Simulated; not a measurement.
Levels about the gap of amorphous germanium selenide (Ge₃₆Se₇₂) (108 atoms in a cell of 3109 Å³, 4.43 g/cm³; zone centre alone, so wide bands show as single levels with stretches between that a denser mesh fills), at the geometry that PBE relaxed, where it gives 1.2 GPa on a denser mesh. The participation number counts the atoms over which a state spreads; weights are charges in smoothed Voronoi cells. The levels come from a single point, so bond lengths are those of that geometry. Method of the levels: PBE, scalar-relativistic without spin-orbit coupling, PAW (unnamed code default set, large-core Se). Sampling: the zone centre alone; Fermi-Dirac width 0.05 eV; no spin polarisation. At PBE the highest filled level spreads over fewer atoms than the filled level next below it and the lowest empty level.

It comes from a melt-quench run on a machine-learned potential (CHGNet), relaxed afterwards by DFT. The hot cell started wider than the set density and was brought back towards it in steps. It is the lowest in DFT energy of 8 quenches. It is a model cell: composition and starting density were chosen by hand, and all elements were melted together. No dispersion term was used. Its density started from a set value of 4.43 and ended at 4.43 g/cm³. The simulated quench (nominally 60 K/ps over its main leg) is rapid and tends to freeze in more defects than a deposited or slowly cooled glass has. One small periodic cell is one sample of the glass; other quenches scatter about these values. The volume was held where the preparation left it and the shape relaxed, at a PBE pressure of 1.2 GPa. Stress components on the final sampling reach 1.4 GPa. On a 2×2×2 Γ-centred mesh force components of up to 0.15 eV/Å stay, since the relaxation ran on the zone centre alone. Cycles of charging lowered its energy after that relaxation.

```csv
"E - E(highest filled), eV",filling,participation number,largest on,weight Se,weight Ge
-0.40,filled,33.2,"Se, 2 neighbours",0.88,0.12
-0.37,filled,47.6,"Se, 2 neighbours",0.83,0.17
-0.33,filled,38.5,"Se, 2 neighbours",0.83,0.17
-0.31,filled,13.9,"Se, 2 neighbours",0.88,0.12
-0.23,filled,27.2,"Se, 2 neighbours",0.81,0.19
-0.16,filled,30.4,"Se, 2 neighbours",0.81,0.19
0.00,filled,16.7,"Se, 3 neighbours",0.76,0.24
0.65,empty,27.0,"Se, 3 neighbours",0.74,0.26
0.83,empty,47.3,"Se, 3 neighbours",0.71,0.29
0.86,empty,49.6,"Se, 2 neighbours",0.72,0.28
0.91,empty,55.1,"Se, 2 neighbours",0.71,0.29
0.96,empty,38.4,"Ge, 4 neighbours",0.71,0.29
1.01,empty,52.1,"Se, 2 neighbours",0.73,0.27
1.04,empty,44.2,"Ge, 4 neighbours",0.71,0.29
```

Most localised among these is the filled level at -0.31 eV, on a Se atom, which has 2 neighbours (Se 2.41 Å, Ge 2.42 Å).
